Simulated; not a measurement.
Al vacancy in RuAl (Pm-3m) (start: the Al site; 54-site cell, 4×4×4 shifted sampling), Ru-rich (Δμ(Al) = -1.28 eV; only phases computed here count, gases as isolated molecules at 0 K). The numbers are results of PBE, PAW (plane waves to 420 eV), not measurements. In charge state 0 (not spin-polarised) the formation energy is 2.95 eV. The crystal has 3.69 × 10^22 Al sites per cm³.

Task: Estimate the equilibrium concentration at 900 K in the dilute limit, leaving out vibrational entropy and degeneracy.

Result: kT = 0.0776 eV; c = N exp(−E_f / kT) = 3.69 × 10^22 × exp(−38.0) ≈ 1 × 10^6 cm^-3. An error of 0.2 eV in E_f moves this by a factor of 13.
